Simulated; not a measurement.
## CdF2: response to strain

The parent structure is CdF2 in the fluorite structure (space group Fm-3m, No. 225; a = 5.4815 Å). Axes: x, y, z lie along the cube axes.

Strains are applied to the cell and any free atomic positions relax.

Calculations: unnamed code, PBE, PAW, cutoff 420 eV, no SOC.

Notes on the quantities. pressure: mean of the normal stresses, compression positive; energy relative to the base: free energy F.

```json
[
 {"variant": "base", "smallest direct gap": "3.47 eV", "band gap": "2.92 eV", "pressure": "0.00 GPa", "energy relative to the base": "0 meV/atom"},
 {"variant": "tensor shear ε_xy = +0.29 %", "smallest direct gap": "3.46 eV", "band gap": "2.92 eV", "pressure": "0.00 GPa", "energy relative to the base": "0.0 meV/atom"},
 {"variant": "tensor shear ε_xy = +0.86 %", "smallest direct gap": "…", "band gap": "2.92 eV", "pressure": "0.03 GPa", "energy relative to the base": "+0.2 meV/atom"},
 {"variant": "tensor shear ε_xy = +1.14 %", "smallest direct gap": "3.43 eV", "band gap": "2.92 eV", "pressure": "0.04 GPa", "energy relative to the base": "+0.4 meV/atom"},
 {"variant": "tensor shear ε_xy = +1.43 %", "smallest direct gap": "3.42 eV", "band gap": "2.92 eV", "pressure": "0.06 GPa", "energy relative to the base": "…"},
 {"variant": "tensor shear ε_xy = +1.71 %", "smallest direct gap": "3.41 eV", "band gap": "2.92 eV", "pressure": "…", "energy relative to the base": "+0.8 meV/atom"},
 {"variant": "tensor shear ε_xy = +0.57 %", "smallest direct gap": "3.45 eV", "band gap": "2.92 eV", "pressure": "0.01 GPa", "energy relative to the base": "+0.1 meV/atom"},
 {"variant": "tensor shear ε_xy = +2.00 %", "smallest direct gap": "3.40 eV", "band gap": "2.93 eV", "pressure": "0.12 GPa", "energy relative to the base": "+1.1 meV/atom"}
]
```

Task: What belongs in the blanks?

Result: 
- tensor shear ε_xy = +0.86 %, smallest direct gap: 3.44 eV
- tensor shear ε_xy = +1.43 %, energy relative to the base: +0.6 meV/atom
- tensor shear ε_xy = +1.71 %, pressure: 0.09 GPa

Whether these cells are dynamically stable was not tested.
